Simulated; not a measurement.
We look at the strain energy of Ti2O3, cell A over cell B. The value is E(A) − E(B), in meV per atom.

A: Ti2O3 (corundum, R-3c), 30 atoms in the cell, strained: lattice held at the given values; metallic (partly filled levels) with PBE; spin state with PBE: run without spin, k-point mesh 7×7×2 on the run's own vectors.
```yaml
crystal:
  lattice:
    - [5.04390, 0.00000, 0.00000]
    - [-2.52195, 4.36815, 0.00000]
    - [0.00000, 0.00000, 14.12292]
  atoms:
    - { symbol: Ti, position: [0.66667, 0.33333, 0.17826] }
    - { symbol: Ti, position: [0.66667, 0.33333, 0.48841] }
    - { symbol: Ti, position: [0.33333, 0.66667, 0.32174] }
    - { symbol: Ti, position: [0.00000, 0.00000, 0.34492] }
    - { symbol: O, position: [0.64621, 0.66667, 0.41667] }
    - { symbol: O, position: [0.68713, 0.00000, 0.25000] }
    - { symbol: O, position: [0.33333, 0.97954, 0.41667] }
    - { symbol: O, position: [0.00000, 0.68713, 0.25000] }
    - { symbol: O, position: [0.02046, 0.35379, 0.41667] }
    - { symbol: O, position: [0.31287, 0.31287, 0.25000] }
    - { symbol: Ti, position: [0.33333, 0.66667, 0.51159] }
    - { symbol: Ti, position: [0.33333, 0.66667, 0.82174] }
    - { symbol: Ti, position: [0.00000, 0.00000, 0.65508] }
    - { symbol: Ti, position: [0.66667, 0.33333, 0.67826] }
    - { symbol: O, position: [0.31287, 0.00000, 0.75000] }
    - { symbol: O, position: [0.35379, 0.33333, 0.58333] }
    - { symbol: O, position: [0.00000, 0.31287, 0.75000] }
    - { symbol: O, position: [0.66667, 0.02046, 0.58333] }
    - { symbol: O, position: [0.68713, 0.68713, 0.75000] }
    - { symbol: O, position: [0.97954, 0.64621, 0.58333] }
    - { symbol: Ti, position: [0.00000, 0.00000, 0.84492] }
    - { symbol: Ti, position: [0.00000, 0.00000, 0.15508] }
    - { symbol: Ti, position: [0.66667, 0.33333, 0.98841] }
    - { symbol: Ti, position: [0.33333, 0.66667, 0.01159] }
    - { symbol: O, position: [0.97954, 0.33333, 0.08333] }
    - { symbol: O, position: [0.02046, 0.66667, 0.91667] }
    - { symbol: O, position: [0.66667, 0.64621, 0.08333] }
    - { symbol: O, position: [0.33333, 0.35379, 0.91667] }
    - { symbol: O, position: [0.35379, 0.02046, 0.08333] }
    - { symbol: O, position: [0.64621, 0.97954, 0.91667] }
```

B: Ti2O3 (corundum, R-3c), 30 atoms in the cell, strained: lattice held at the given values; metallic (partly filled levels) with PBE; spin state with PBE: run without spin, k-point mesh 7×7×2 on the run's own vectors.
```yaml
crystal:
  lattice:
    - [5.14381, 0.00000, 0.00000]
    - [-2.57190, 4.45467, 0.00000]
    - [0.00000, 0.00000, 13.57965]
  atoms:
    - { symbol: Ti, position: [0.66667, 0.33333, 0.17949] }
    - { symbol: Ti, position: [0.66667, 0.33333, 0.48717] }
    - { symbol: Ti, position: [0.33333, 0.66667, 0.32051] }
    - { symbol: Ti, position: [0.00000, 0.00000, 0.34616] }
    - { symbol: O, position: [0.64624, 0.66667, 0.41667] }
    - { symbol: O, position: [0.68709, 0.00000, 0.25000] }
    - { symbol: O, position: [0.33333, 0.97958, 0.41667] }
    - { symbol: O, position: [0.00000, 0.68709, 0.25000] }
    - { symbol: O, position: [0.02042, 0.35376, 0.41667] }
    - { symbol: O, position: [0.31291, 0.31291, 0.25000] }
    - { symbol: Ti, position: [0.33333, 0.66667, 0.51283] }
    - { symbol: Ti, position: [0.33333, 0.66667, 0.82051] }
    - { symbol: Ti, position: [0.00000, 0.00000, 0.65384] }
    - { symbol: Ti, position: [0.66667, 0.33333, 0.67949] }
    - { symbol: O, position: [0.31291, 0.00000, 0.75000] }
    - { symbol: O, position: [0.35376, 0.33333, 0.58333] }
    - { symbol: O, position: [0.00000, 0.31291, 0.75000] }
    - { symbol: O, position: [0.66667, 0.02042, 0.58333] }
    - { symbol: O, position: [0.68709, 0.68709, 0.75000] }
    - { symbol: O, position: [0.97958, 0.64624, 0.58333] }
    - { symbol: Ti, position: [0.00000, 0.00000, 0.84616] }
    - { symbol: Ti, position: [0.00000, 0.00000, 0.15384] }
    - { symbol: Ti, position: [0.66667, 0.33333, 0.98717] }
    - { symbol: Ti, position: [0.33333, 0.66667, 0.01283] }
    - { symbol: O, position: [0.97958, 0.33333, 0.08333] }
    - { symbol: O, position: [0.02042, 0.66667, 0.91667] }
    - { symbol: O, position: [0.66667, 0.64624, 0.08333] }
    - { symbol: O, position: [0.33333, 0.35376, 0.91667] }
    - { symbol: O, position: [0.35376, 0.02042, 0.08333] }
    - { symbol: O, position: [0.64624, 0.97958, 0.91667] }
```

Computed with an electronic-structure code (plane waves, PAW), the program's default PAW set, cutoff 420 eV, 500 eV for r2SCAN. The structures are at rest with PBE, within the held lattices; other levels are single points on them. Neutral cells; Fermi-Dirac smearing of at most 0.05 eV in the solids, energies taken to zero width. The lattices are those relaxed with PBE or held as stated, so at other levels the solids can be strained, which adds to the spread. Larger cells are relaxed from a start prepared with the learned potential CHGNet till forces fall under 0.03 eV/Å, which some starts already meet. A dispersion term (D3(BJ), or D4 for r2SCAN) was computed beside these levels and is taken off wherever the name lacks it. The PAW files were made for PBE and serve at the other functionals too. Space groups of crystals are read within 0.01 Å. Nuclei at rest; no vibrational terms. No structure search was made; lower ones may exist.

Question: Predict the value from r2SCAN.

Answer: 2 meV/atom for A less B, too close to call.

Question: How does the value move with the functional?

Answer: 
```csv
Method,value (meV/atom),less r2SCAN
PBE,-3,-5
```

The levels shown span 5 meV/atom, from PBE (-3) to r2SCAN (2).

The program is a quantum-chemistry and plane-wave code.
